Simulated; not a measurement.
A structure of (LaScO3)4/(NaNbO3)4 cubic perovskite (001) superlattice on LaScO3 (LaScO3 and NaNbO3 held in this type, which need not be the stable form; untilted, as the cell's symmetry holds it, where a distortion can lie lower) off equilibrium:

```yaml
crystal:
  lattice:
    - [4.07074, 0.00000, 0.00000]
    - [0.00000, 4.07074, 0.00000]
    - [0.00000, 0.00000, 32.09101]
  atoms:
    - { symbol: La, position: [0.00000, 0.00000, 0.00000] }
    - { symbol: O, position: [0.50000, 0.50000, 0.00000] }
    - { symbol: Sc, position: [0.50000, 0.50000, 0.06342] }
    - { symbol: O, position: [0.50000, 0.00000, 0.06342] }
    - { symbol: O, position: [0.00000, 0.50000, 0.06342] }
    - { symbol: La, position: [0.00000, 0.00000, 0.12685] }
    - { symbol: O, position: [0.50000, 0.50000, 0.12685] }
    - { symbol: Sc, position: [0.50000, 0.50000, 0.19027] }
    - { symbol: O, position: [0.50000, 0.00000, 0.19027] }
    - { symbol: O, position: [0.00000, 0.50000, 0.19027] }
    - { symbol: La, position: [0.00000, 0.00000, 0.25370] }
    - { symbol: O, position: [0.50000, 0.50000, 0.25370] }
    - { symbol: Sc, position: [0.50000, 0.50000, 0.31712] }
    - { symbol: O, position: [0.50000, 0.00000, 0.31712] }
    - { symbol: O, position: [0.00000, 0.50000, 0.31712] }
    - { symbol: La, position: [0.00000, 0.00000, 0.38055] }
    - { symbol: O, position: [0.50000, 0.50000, 0.38055] }
    - { symbol: Sc, position: [0.50000, 0.50000, 0.44397] }
    - { symbol: O, position: [0.50000, 0.00000, 0.44397] }
    - { symbol: O, position: [0.00000, 0.50000, 0.44397] }
    - { symbol: Na, position: [0.00000, 0.00000, 0.50647] }
    - { symbol: O, position: [0.50000, 0.50000, 0.50647] }
    - { symbol: Nb, position: [0.50000, 0.50000, 0.56805] }
    - { symbol: O, position: [0.50000, 0.00000, 0.56805] }
    - { symbol: O, position: [0.00000, 0.50000, 0.56805] }
    - { symbol: Na, position: [0.00000, 0.00000, 0.62962] }
    - { symbol: O, position: [0.50000, 0.50000, 0.62962] }
    - { symbol: Nb, position: [0.50000, 0.50000, 0.69120] }
    - { symbol: O, position: [0.50000, 0.00000, 0.69120] }
    - { symbol: O, position: [0.00000, 0.50000, 0.69120] }
    - { symbol: Na, position: [0.00000, 0.00000, 0.75277] }
    - { symbol: O, position: [0.50000, 0.50000, 0.75277] }
    - { symbol: Nb, position: [0.50000, 0.50000, 0.81435] }
    - { symbol: O, position: [0.50000, 0.00000, 0.81435] }
    - { symbol: O, position: [0.00000, 0.50000, 0.81435] }
    - { symbol: Na, position: [0.00000, 0.00000, 0.87592] }
    - { symbol: O, position: [0.50000, 0.50000, 0.87592] }
    - { symbol: Nb, position: [0.50000, 0.50000, 0.93750] }
    - { symbol: O, position: [0.50000, 0.00000, 0.93750] }
    - { symbol: O, position: [0.00000, 0.50000, 0.93750] }
```

All values below come from PBE (plane waves to 420 eV, PAW). Scalar-relativistic, without spin–orbit coupling; the runs are not spin-polarised. Its k-point mesh 9×9×1, Fermi–Dirac width 0.05 eV.

What forces act on the atoms (eV/Å, in the order given), and what is the pressure?


```csv
atom,Fx,Fy,Fz
La1,0.000,0.000,0.404
O2,0.000,0.000,-0.828
Sc3,0.000,0.000,1.259
O4,0.000,0.000,-0.571
O5,0.000,0.000,-0.571
La6,0.000,0.000,0.999
O7,0.000,0.000,-0.879
Sc8,0.000,0.000,0.909
O9,0.000,0.000,-0.553
O10,0.000,0.000,-0.553
La11,0.000,0.000,1.024
O12,0.000,0.000,-0.811
Sc13,0.000,0.000,0.866
O14,0.000,0.000,-0.564
O15,0.000,0.000,-0.564
La16,0.000,0.000,1.224
O17,0.000,0.000,-0.740
Sc18,0.000,0.000,1.107
O19,0.000,0.000,-1.345
O20,0.000,0.000,-1.345
Na21,0.000,0.000,-0.168
O22,0.000,0.000,2.667
Nb23,0.000,0.000,-2.689
O24,0.000,0.000,0.364
O25,0.000,0.000,0.364
Na26,0.000,0.000,-0.181
O27,0.000,0.000,1.487
Nb28,0.000,0.000,-1.661
O29,0.000,0.000,0.280
O30,0.000,0.000,0.280
Na31,0.000,0.000,-0.219
O32,0.000,0.000,1.330
Nb33,0.000,0.000,-1.979
O34,0.000,0.000,0.360
O35,0.000,0.000,0.360
Na36,0.000,0.000,-0.540
O37,0.000,0.000,1.660
Nb38,0.000,0.000,-2.794
O39,0.000,0.000,1.306
O40,0.000,0.000,1.306
```

Pressure: -2.26 GPa.
